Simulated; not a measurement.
Starting structure for the (111) surface of rock-salt MgO in its 1x1 cell (cut with top plane O, bottom plane O), relaxed from an ideal cut (the real face may reconstruct), outermost plane spacing 1.23 Å in the ideal cut (one of several cuts of this face), with 1 O a cell over the bulk's ratio, from a spin-polarised start.

```
CELL_PARAMETERS angstrom
      3.00776     0.00000     0.00000
     -1.50388     2.60480     0.00000
      0.00000     0.00000    28.50000
ATOMIC_POSITIONS crystal
  O  0.66667 0.33333 0.28458
  Mg 0.33333 0.66667 0.32766
  O  0.00000 0.00000 0.37075
  Mg 0.66667 0.33333 0.41383
  O  0.33333 0.66667 0.45692
  Mg 0.00000 0.00000 0.50000
  O  0.66667 0.33333 0.54308
  Mg 0.33333 0.66667 0.58617
  O  0.00000 0.00000 0.62925
  Mg 0.66667 0.33333 0.67234
  O  0.33333 0.66667 0.71542
```

Calculation: PBE (plane waves to 420 eV, PAW).

Model: 11-atom slab, Mg5O6, 12.3 Å thick at the start, 10x10x1 mesh, Fermi-Dirac 0.025 eV, dipole correction, all atoms relaxed; symmetry of the start imposed; spin-polarised from one start with parallel moments (other orders not tried), no spin-orbit, no U.

Which atoms move most when this structure relaxes, how far, and what energy is gained?

the energy falls by 0.38 eV. The run ends with a moment of 2.0 μB a cell, a value that depends on the mesh. Moves over a fifth of the largest (Å, atoms counted from 1):

```csv
atom,Δx,Δy,Δz
O1,0.00,0.00,0.30
O11,0.00,0.00,-0.30
Mg2,0.00,0.00,-0.08
Mg10,0.00,0.00,0.08
```

Path of the relaxation:

| step | E − E_final (eV) |
|---|---|
| 1 | 0.384 |
| 2 | 0.334 |
| 3 | 0.249 |
| 4 | 0.031 |
| 5 | 0.015 |
| 6 | 0.001 |
| 7 | 0.000 |
| 8 | 0.000 |
